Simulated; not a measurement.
Cell and atoms of amorphous carbon (C$_{150}$):

```yaml
crystal:
  lattice:
    - [10.84951, -0.07739, 0.18886]
    - [-0.07739, 10.77170, -0.03736]
    - [0.18886, -0.03736, 10.79397]
  atoms:
    - { symbol: C, position: [0.65887, 0.41874, 0.23265] }
    - { symbol: C, position: [0.73038, 0.61051, 0.36511] }
    - { symbol: C, position: [0.28222, 0.86907, 0.01269] }
    - { symbol: C, position: [0.55861, 0.92337, 0.61510] }
    - { symbol: C, position: [0.55977, 0.14436, 0.88760] }
    - { symbol: C, position: [0.26043, 0.13352, 0.09314] }
    - { symbol: C, position: [0.83448, 0.70618, 0.12792] }
    - { symbol: C, position: [0.20763, 0.90272, 0.33137] }
    - { symbol: C, position: [0.35812, 0.08711, 0.00863] }
    - { symbol: C, position: [0.31000, 0.83496, 0.55069] }
    - { symbol: C, position: [0.76116, 0.52530, 0.00393] }
    - { symbol: C, position: [0.40312, 0.56102, 0.82684] }
    - { symbol: C, position: [0.29585, 0.65069, 0.66325] }
    - { symbol: C, position: [0.47279, 0.99738, 0.69808] }
    - { symbol: C, position: [0.27386, 0.10961, 0.69627] }
    - { symbol: C, position: [0.16246, 0.78960, 0.39217] }
    - { symbol: C, position: [0.85388, 0.46946, 0.92804] }
    - { symbol: C, position: [0.10231, 0.40291, 0.73283] }
    - { symbol: C, position: [0.38297, 0.91183, 0.47471] }
    - { symbol: C, position: [0.13685, 0.33506, 0.43337] }
    - { symbol: C, position: [0.81767, 0.94047, 0.38599] }
    - { symbol: C, position: [0.10780, 0.27108, 0.71173] }
    - { symbol: C, position: [0.66775, 0.89223, 0.67998] }
    - { symbol: C, position: [0.90561, 0.22688, 0.60927] }
    - { symbol: C, position: [0.19520, 0.08732, 0.19365] }
    - { symbol: C, position: [0.43767, 0.34056, 0.14436] }
    - { symbol: C, position: [0.96481, 0.80492, 0.81830] }
    - { symbol: C, position: [0.89277, 0.10333, 0.17191] }
    - { symbol: C, position: [0.92941, 0.40911, 0.01074] }
    - { symbol: C, position: [0.96821, 0.19660, 0.26204] }
    - { symbol: C, position: [0.56110, 0.86524, 0.05824] }
    - { symbol: C, position: [0.06815, 0.94998, 0.13751] }
    - { symbol: C, position: [0.16719, 0.95658, 0.22337] }
    - { symbol: C, position: [0.51757, 0.66299, 0.12143] }
    - { symbol: C, position: [0.18186, 0.22416, 0.36934] }
    - { symbol: C, position: [0.15311, 0.55185, 0.48868] }
    - { symbol: C, position: [0.96960, 0.47003, 0.39476] }
    - { symbol: C, position: [0.09410, 0.96738, 0.00491] }
    - { symbol: C, position: [0.79431, 0.08210, 0.37690] }
    - { symbol: C, position: [0.17319, 0.01087, 0.70869] }
    - { symbol: C, position: [0.78567, 0.26330, 0.63965] }
    - { symbol: C, position: [0.50967, 0.43932, 0.21340] }
    - { symbol: C, position: [0.05152, 0.06857, 0.94835] }
    - { symbol: C, position: [0.85451, 0.31901, 0.10650] }
    - { symbol: C, position: [0.97185, 0.77109, 0.30308] }
    - { symbol: C, position: [0.32479, 0.57188, 0.16824] }
    - { symbol: C, position: [0.07288, 0.68337, 0.66645] }
    - { symbol: C, position: [0.58068, 0.96772, 0.29399] }
    - { symbol: C, position: [0.37256, 0.08486, 0.33949] }
    - { symbol: C, position: [0.72825, 0.85091, 0.40755] }
    - { symbol: C, position: [0.95489, 0.97754, 0.18896] }
    - { symbol: C, position: [0.41561, 0.60683, 0.59399] }
    - { symbol: C, position: [0.71293, 0.32794, 0.13646] }
    - { symbol: C, position: [0.69292, 0.23726, 0.54702] }
    - { symbol: C, position: [0.05614, 0.70859, 0.36422] }
    - { symbol: C, position: [0.07378, 0.79300, 0.72951] }
    - { symbol: C, position: [0.76562, 0.51871, 0.25518] }
    - { symbol: C, position: [0.11431, 0.17183, 0.27401] }
    - { symbol: C, position: [0.53696, 0.82774, 0.93272] }
    - { symbol: C, position: [0.84485, 0.58691, 0.70475] }
    - { symbol: C, position: [0.15045, 0.64190, 0.05933] }
    - { symbol: C, position: [0.91100, 0.32924, 0.23004] }
    - { symbol: C, position: [0.78159, 0.93743, 0.85659] }
    - { symbol: C, position: [0.56011, 0.27224, 0.55957] }
    - { symbol: C, position: [0.52617, 0.64322, 0.65685] }
    - { symbol: C, position: [0.79967, 0.14225, 0.95525] }
    - { symbol: C, position: [0.15901, 0.85052, 0.97895] }
    - { symbol: C, position: [0.46152, 0.16520, 0.98814] }
    - { symbol: C, position: [0.21241, 0.43773, 0.46754] }
    - { symbol: C, position: [0.18073, 0.87987, 0.71653] }
    - { symbol: C, position: [0.57531, 0.16940, 0.37945] }
    - { symbol: C, position: [0.18367, 0.65400, 0.57912] }
    - { symbol: C, position: [0.50436, 0.07932, 0.32317] }
    - { symbol: C, position: [0.84930, 0.84727, 0.77436] }
    - { symbol: C, position: [0.51500, 0.90696, 0.49760] }
    - { symbol: C, position: [0.76126, 0.73196, 0.35020] }
    - { symbol: C, position: [0.77134, 0.80108, 0.68392] }
    - { symbol: C, position: [0.55204, 0.70824, 0.89743] }
    - { symbol: C, position: [0.26691, 0.67527, 0.11360] }
    - { symbol: C, position: [0.49914, 0.65415, 0.78890] }
    - { symbol: C, position: [0.68191, 0.99107, 0.19820] }
    - { symbol: C, position: [0.69238, 0.15738, 0.44041] }
    - { symbol: C, position: [0.91212, 0.89439, 0.28844] }
    - { symbol: C, position: [0.50467, 0.25389, 0.07498] }
    - { symbol: C, position: [0.02186, 0.18476, 0.00707] }
    - { symbol: C, position: [0.46268, 0.45028, 0.85793] }
    - { symbol: C, position: [0.01428, 0.18989, 0.67948] }
    - { symbol: C, position: [0.85340, 0.78577, 0.01712] }
    - { symbol: C, position: [0.43034, 0.51157, 0.50299] }
    - { symbol: C, position: [0.22969, 0.26144, 0.07154] }
    - { symbol: C, position: [0.88817, 0.18976, 0.05121] }
    - { symbol: C, position: [0.01156, 0.35291, 0.44424] }
    - { symbol: C, position: [0.40057, 0.10782, 0.66416] }
    - { symbol: C, position: [0.96564, 0.76410, 0.93998] }
    - { symbol: C, position: [0.34004, 0.41597, 0.46791] }
    - { symbol: C, position: [0.45242, 0.56250, 0.18594] }
    - { symbol: C, position: [0.60117, 0.89588, 0.39705] }
    - { symbol: C, position: [0.77087, 0.07447, 0.23546] }
    - { symbol: C, position: [0.85240, 0.45419, 0.77874] }
    - { symbol: C, position: [0.42076, 0.33550, 0.81578] }
    - { symbol: C, position: [0.79271, 0.58675, 0.12687] }
    - { symbol: C, position: [0.04999, 0.57667, 0.41221] }
    - { symbol: C, position: [0.38272, 0.29903, 0.42452] }
    - { symbol: C, position: [0.31197, 0.19912, 0.37882] }
    - { symbol: C, position: [0.85086, 0.05926, 0.86615] }
    - { symbol: C, position: [0.64641, 0.57970, 0.47106] }
    - { symbol: C, position: [0.90694, 0.16448, 0.38389] }
    - { symbol: C, position: [0.49468, 0.21487, 0.65676] }
    - { symbol: C, position: [0.75939, 0.67066, 0.65579] }
    - { symbol: C, position: [0.22590, 0.44298, 0.76251] }
    - { symbol: C, position: [0.85443, 0.76087, 0.25093] }
    - { symbol: C, position: [0.53639, 0.25456, 0.78552] }
    - { symbol: C, position: [0.46455, 0.78948, 0.12351] }
    - { symbol: C, position: [0.63764, 0.25613, 0.06533] }
    - { symbol: C, position: [0.33755, 0.78335, 0.08960] }
    - { symbol: C, position: [0.04570, 0.06132, 0.71734] }
    - { symbol: C, position: [0.25057, 0.46877, 0.13470] }
    - { symbol: C, position: [0.56451, 0.40359, 0.34426] }
    - { symbol: C, position: [0.64151, 0.52658, 0.96493] }
    - { symbol: C, position: [0.35981, 0.96717, 0.96307] }
    - { symbol: C, position: [0.30781, 0.35459, 0.11942] }
    - { symbol: C, position: [0.93869, 0.23921, 0.47604] }
    - { symbol: C, position: [0.54833, 0.50212, 0.44172] }
    - { symbol: C, position: [0.29974, 0.33068, 0.77312] }
    - { symbol: C, position: [0.22875, 0.22925, 0.73003] }
    - { symbol: C, position: [0.05962, 0.40720, 0.03472] }
    - { symbol: C, position: [0.97816, 0.05450, 0.83125] }
    - { symbol: C, position: [0.64275, 0.35054, 0.79892] }
    - { symbol: C, position: [0.45795, 0.91752, 0.87553] }
    - { symbol: C, position: [0.59311, 0.44804, 0.87631] }
    - { symbol: C, position: [0.57091, 0.63087, 0.00567] }
    - { symbol: C, position: [0.31961, 0.96166, 0.37356] }
    - { symbol: C, position: [0.67263, 0.92039, 0.08411] }
    - { symbol: C, position: [0.64346, 0.63326, 0.59415] }
    - { symbol: C, position: [0.40570, 0.88451, 0.75130] }
    - { symbol: C, position: [0.54885, 0.01963, 0.82102] }
    - { symbol: C, position: [0.30980, 0.81156, 0.68678] }
    - { symbol: C, position: [0.21663, 0.76417, 0.50030] }
    - { symbol: C, position: [0.77409, 0.88222, 0.99137] }
    - { symbol: C, position: [0.51751, 0.28493, 0.42297] }
    - { symbol: C, position: [0.13959, 0.50500, 0.07357] }
    - { symbol: C, position: [0.97640, 0.59275, 0.69917] }
    - { symbol: C, position: [0.88338, 0.43752, 0.29495] }
    - { symbol: C, position: [0.67716, 0.17431, 0.96497] }
    - { symbol: C, position: [0.75950, 0.34809, 0.74445] }
    - { symbol: C, position: [0.08956, 0.73881, 0.99521] }
    - { symbol: C, position: [0.99198, 0.46893, 0.73350] }
    - { symbol: C, position: [0.66605, 0.95616, 0.79043] }
    - { symbol: C, position: [0.10661, 0.28278, 0.03985] }
    - { symbol: C, position: [0.29066, 0.55918, 0.76864] }
```

Computed with PBE-D3(BJ), scalar-relativistic without spin-orbit coupling (plane waves to 420 eV, PAW). Neutral PBE cell, which sets geometry, pressure and energy: sampling: a 2×2×2 Γ-centred mesh; Fermi-Dirac width 0.05 eV; no spin polarisation.

A CHGNet melt-quench gave the starting glass, which DFT then relaxed. The hot cell started wider than the set density and was brought back towards it in steps. It is the lowest in DFT energy of 4 quenches. It is a model cell: composition and starting density were chosen by hand, and all elements were melted together. The geometry includes D3(BJ) dispersion. A short ab initio anneal came between quench and relaxation. Its density started from a set value of 2.65 and ended at 2.37 g/cm³. Cooling (nominally 820 K/ps over its main leg) ran many orders faster than in experiment, which tends to leave more defects and strain. A cell of this size samples the disorder only roughly. Volume and shape were free in the relaxation.

Give the pressure, the energy against reference phases and the spacing of the highest filled and lowest empty levels.


```yaml
Pressure on a 2×2×2 Γ-centred mesh: -0.02 GPa
Largest force and stress component on that mesh (the relaxation ran on one k-point at (1/4, 1/4, 1/4)): 0.14 eV/Å and 0.1 GPa
Energy relative to graphite (lowest mix at this level among the phases computed, not always the ambient ones): 0.639 eV/atom
Gap on a 2×2×2 Γ-centred mesh (PBE): within the smearing (under twice its width)
```

At PBE and the zone centre, how localised are the states just below and above the Fermi level (participation number: the atoms over which a state spreads)?

The highest filled state is spread over 42.6 atoms' worth, largest on C131, with weights by element (charge in smoothed Voronoi cells) C 1.00. The lowest empty state is spread over 55.0 atoms' worth, largest on C85, with weights by element (charge in smoothed Voronoi cells) C 1.00.

The levels at the Fermi energy are partly filled. A closed spacing in one fast-quenched cell at PBE doesn't show the material to be a metal.

Bonds are counted up to C-C 1.80 Å.

A PBE run started with 1 μB on atoms that lack a bond or may hold spare charge lost its moments; other starts weren't tried.
